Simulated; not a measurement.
## ZnCu2SnS4, response to strain

Start from ZnCu₂SnS₄ (space group I-4, No. 82).

```
ZnCu2SnS4
1.0
   -2.65874     2.65874     5.32154
    2.65874    -2.65874     5.32154
    2.65874     2.65874    -5.32154
Cu Zn Sn S
2 1 1 4
Cartesian
  0.00000   0.00000   0.00000
  0.00000   2.65874   2.66077
  2.65874   0.00000   2.66077
  0.00000   0.00000   5.32154
  1.43415  -1.38526   6.70858
  1.27349   1.22459  -1.38704
  1.22459   4.04400   1.38704
  1.38526   1.43415   3.93450
```

Strains are applied to the cell and any free atomic positions relax.

Calculations: LDA, no spin-orbit coupling.

Notes on the quantities. energy relative to the base: free energy F.

```csv
isotropic strain (%),energy relative to the base (meV/atom)
-3,47.0
-2.25,25.7
-1.5,11.1
-0.75,?
0,0.0
```

### Question
Fit ΔE = Aε² + Bε³ (ε in %) to the rows shown and predict the withheld row.

### Answer
Least squares on the printed values gives A = 4.64 and B = -0.19 meV/atom (largest residual 0.0 meV/atom); this predicts 2.7 meV/atom, and the run gives 2.7 meV/atom, in agreement.

No phonon test of stability was made. The final runs are not spin-polarised.
